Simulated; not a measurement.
A geometry from early in the relaxation of H on the 1x1 (110) surface of 3C silicon carbide (cut with top plane C + Si), one in a 1x1 cell, started at the site 'top C'.

Host crystal: 3C silicon carbide, with a band gap (PBE, scalar-relativistic without spin-orbit coupling).

```yaml
crystal:
  lattice:
    - [3.09713, 0.00000, 0.00000]
    - [0.00000, 4.38000, 0.00000]
    - [0.00000, 0.00000, 27.00000]
  atoms:
    - { symbol: C, position: [0.00000, 0.73682, 0.35704] }
    - { symbol: Si, position: [0.50000, 0.54251, 0.36602] }
    - { symbol: C, position: [0.50000, 0.23708, 0.41341] }
    - { symbol: Si, position: [0.00000, 0.99317, 0.41191] }
    - { symbol: C, position: [0.00000, 0.74537, 0.47117] }
    - { symbol: Si, position: [0.50000, 0.49527, 0.47189] }
    - { symbol: C, position: [0.50000, 0.24533, 0.52883] }
    - { symbol: Si, position: [0.00000, 0.99523, 0.52811] }
    - { symbol: C, position: [0.00000, 0.73700, 0.58659] }
    - { symbol: Si, position: [0.50000, 0.49309, 0.58809] }
    - { symbol: C, position: [0.50000, 0.23672, 0.64296] }
    - { symbol: Si, position: [0.00000, 0.04241, 0.63398] }
    - { symbol: H, position: [0.50000, 0.23672, 0.68370] }
```

Set-up: 13 atoms, 7.7 Å thick at the start under the adsorbate (thin: gaps and levels are the slab's own); mesh 6x6x1; 0.01 eV smearing; dipole correction on; one frame; start symmetry kept, larger cells not searched; spin-polarised, no spin-orbit, no U, no dispersion correction.

Question: Which of the free atoms feel forces over three tenths of the largest in PBE, and what are they? Held atoms (counted from 1): 1, 2, 3, 4, 5, 6.

Answer: 

```json
[
 {"atom": "Si12", "Fx (eV/Å)": "0.00", "Fy": "-2.75", "Fz": "-0.69"},
 {"atom": "H13", "Fx (eV/Å)": "0.00", "Fy": "1.48", "Fz": "0.10"},
 {"atom": "C11", "Fx (eV/Å)": "0.00", "Fy": "0.14", "Fz": "1.34"},
 {"atom": "Si10", "Fx (eV/Å)": "0.00", "Fy": "0.83", "Fz": "-0.95"},
 {"atom": "C7", "Fx (eV/Å)": "0.00", "Fy": "-0.22", "Fz": "0.83"}
]
```
